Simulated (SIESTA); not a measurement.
SIESTA run on CsGeI₃ (Cm, 5 atoms in the cell): self-consistent single point.

Method: LDA PW92, numerical atomic orbitals DZP, PseudoDojo LDA standard norm-conserving potentials (rewritten from UPF to PSML) (SIESTA).

```
CELL_PARAMETERS angstrom
      4.36642    -4.23686     0.00000
      4.36642     4.23686     0.00000
     -0.32524     0.00000     6.13785
ATOMIC_POSITIONS crystal
  Cs 0.91129 0.91129 0.59476
  Ge 0.37265 0.37265 0.13414
  I  0.41162 0.41162 0.58077
  I  0.91993 0.40881 0.09324
  I  0.40881 0.91993 0.09324
```

Reference input (self-consistent single point, DFT, LDA PW92, numerical atomic orbitals DZP, PseudoDojo LDA standard norm-conserving potentials (rewritten from UPF to PSML)): XC.functional = LDA; XC.authors = PW92; potentials = PseudoDojo LDA standard; PAO.BasisSize = DZP; PAO.EnergyShift = 0.01 Ry; MeshCutoff = 300 Ry; kgrid.MonkhorstPack = 4 4 4; OccupationFunction = FD; ElectronicTemperature = 10 K; MaxSCFIterations = 150; SCF.Mixer.Method = Broyden; SCF.Mixer.Weight = 0.2. This run's input differs from it in these lines:

```diff
@@ -32,5 +32,5 @@
 %block kgrid.MonkhorstPack
-    4   0   0  0.0
-    0   4   0  0.0
-    0   0   4  0.0
+   11   0   0  0.5
+    0  11   0  0.5
+    0   0  11  0.5
 %endblock kgrid.MonkhorstPack
```

Output, abridged:

```
        iscf     Eharris(eV)        E_KS(eV)     FreeEng(eV)     dDmax    Ef(eV) dHmax(eV)
   scf:    1    -4134.153819    -4128.250896    -4128.250896  0.695245 -3.130880  4.104912
   scf:    2    -4128.754370    -4128.523640    -4128.523640  0.037087 -3.771025  2.486089
   scf:    3    -4128.749987    -4128.668947    -4128.668947  0.053358 -3.938644  0.641055
   scf:    4    -4128.696623    -4128.685500    -4128.685500  0.021914 -4.095839  0.154376
   scf:    5    -4128.686667    -4128.686240    -4128.686240  0.006214 -4.181002  0.040303
   scf:    6    -4128.686427    -4128.686380    -4128.686380  0.001251 -4.174214  0.024009
   scf:    7    -4128.686397    -4128.686390    -4128.686390  0.000478 -4.179861  0.014594
   scf:    8    -4128.686394    -4128.686393    -4128.686393  0.000191 -4.184758  0.002610
   scf:    9    -4128.686393    -4128.686393    -4128.686393  0.000056 -4.185759  0.000947
SCF Convergence by DM+H criterion
max |DM_out - DM_in|         :     0.0000564521
max |H_out - H_in|      (eV) :     0.0009466858
SCF cycle converged after 9 iterations

Using DM_out to compute the final energy and forces

siesta: E_KS(eV) =            -4128.6864

siesta: E_KS - E_eggbox =     -4128.6864

siesta: Atomic forces (eV/Ang):
     1   -0.014855    0.000000    0.006979
     2    0.333775   -0.000000   -0.249857
     3    0.021656   -0.000000    0.311432
     4   -0.168911    0.218485   -0.034596
     5   -0.168911   -0.218485   -0.034596
   Tot    0.002753    0.000000   -0.000639
   Max    0.333775
   Res    0.168620    sqrt( Sum f_i^2 / 3N )
   Max    0.333775    constrained

Stress tensor Voigt[x,y,z,yz,xz,xy] (kbar):       19.66       18.26       19.44        0.00       -1.16        0.00
   [... lines left out ...]
siesta: FreeEng =     -4128.686393
siesta: Cell volume =        227.099612 Ang**3
siesta:         -19.11925407        -16.79403587  kBar
   [... lines left out ...]
   5  6.816   1.713   0.100   1.534   1.743   1.560   0.047   0.016   0.051
              0.021   0.006   0.010   0.005   0.010

mulliken: Qtot =       44.000

Mulliken Atomic Populations:
Atom #   charge [q] valence [e]  Species
     1    -0.168970    9.168970  Cs
     2    -0.382310   14.382310  Ge
     3     0.182983    6.817017  I
     4     0.184148    6.815852  I
     5     0.184148    6.815852  I
 Total    -0.000000
```

The run converged in 9 iterations. Against the reference run the free energy goes down by 7.0 meV/atom, the pressure goes from -1.80 to -1.91 GPa, the largest force goes from 0.337 to 0.417 eV/Å and the gap on the mesh moves little (0.954 to 0.962 eV).

The starting cell comes from a database of computed structures (which also holds hypothetical and non-ambient phases and stackings), without a prior relaxation at this level. Its lattice was rescaled by up to half a per cent. One atom was moved a little off its site on purpose. Spin-orbit coupling is off. Values carry the incompleteness of an atom-centred basis. The Mulliken charges have the wrong sign for the chemistry (iodine positive, Cs and Ge negative): they depend on how overlapping orbitals share the electrons and aren't ionic charges. The basis of the alkali or alkaline-earth atoms may lack their empty d shell, which can raise the gap. The slightly smaller gap of the reference run comes from a coarser mesh, so it doesn't show that the gap on the denser mesh is too large.

Cost on one core of a shared machine: roughly 40 s.
